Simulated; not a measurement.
```
CELL_PARAMETERS angstrom
      3.17302     0.00000     0.00000
     -1.58651     2.74792     0.00000
      0.00000     0.00000    25.83369
ATOMIC_POSITIONS crystal
  Hf 0.00000 0.00000 0.99955
  Hf 0.33333 0.66667 0.09952
  Hf 0.66667 0.33333 0.19928
  Hf 0.00000 0.00000 0.29968
  Hf 0.33333 0.66667 0.40000
  Hf 0.66667 0.33333 0.50032
  Hf 0.00000 0.00000 0.60072
  Hf 0.33333 0.66667 0.70048
  Hf 0.66667 0.33333 0.80045
  Hf 0.33333 0.66667 0.90000
```

Calculation: PBE (plane waves to 420 eV, PAW). Scalar-relativistic, without spin–orbit coupling. Its k-point mesh 27×27×5, Fermi–Dirac width 0.1 eV.

### Question
This stack holds a planar fault. Which, and at what energy?

### Answer
1 × extrinsic fault in 3C of Hf (in a parent form that need not be the stable one), layers hccccccchc; about -140 mJ/m² each.
